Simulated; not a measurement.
Structures of equal composition on the (100) surface of rock-salt TaC: Sc on all Ta sites of the second plane; Sc on all Ta sites of the top plane. The slabs share one bottom face, and each structure is named by its start. These are constructed structures in small cells; real faces may alloy, dewet or reconstruct in larger ones, and not all known structures of the face are among them. Slabs of about 11 Å with all that they carry, Fermi-Dirac smearing of 0.1 eV. Bottom of the slabs: a bare face, its two planes held. Relaxed from the named starts with such symmetry as they have, on meshes of like density; energies extrapolated to zero smearing; no spin-orbit coupling, no U. Spin-polarised runs, if any, are marked in brackets, and their order is one that fits the cell; the others ran without spin.

Host crystal: rock-salt TaC, a metal or without a clear band gap (PBE).

Computed with r2SCAN, at the PBE geometry (plane waves to 500 eV, PAW).

### Question
Put the candidates in order of energy per 1x1 cell, lowest first, for r2SCAN, at the PBE geometry.

### Answer
Sc on all Ta sites of the second plane (0.000 eV), Sc on all Ta sites of the top plane (0.383 eV)
